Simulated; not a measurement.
# A computed series for Hf: element substitutions

Consider Hf in the hcp (Mg type) structure (space group P6_3/mmc, No. 194; a = 3.1591 Å, c = 4.9999 Å).

Each row replaces one element on all its sites; cell and atoms are relaxed.

All numbers come from PBEsol/PAW, scalar-relativistic without spin-orbit coupling.

```
variant  c/a ratio      density
-------  ---------  -----------
base         1.583  13.72 g/cm³
Hf → Ta      1.777  16.59 g/cm³
Hf → Ti      1.582   4.75 g/cm³
Hf → Sm      1.610   7.13 g/cm³
```

Sm was run ferromagnetic and ended at 13.1 μB per two-atom cell, more than the five 4f electrons per atom of trivalent Sm would suggest, so its density belongs to that state; lower states were not searched for. The state of the f shell was not checked for lower solutions. Swap products start from the parent's structure and symmetry; hcp Ta and hcp Sm are hypothetical here (Ta is bcc and Sm has its own stacking at ambient conditions), and stability was not tested. Run without spin polarisation: Hf, Ta and Ti.
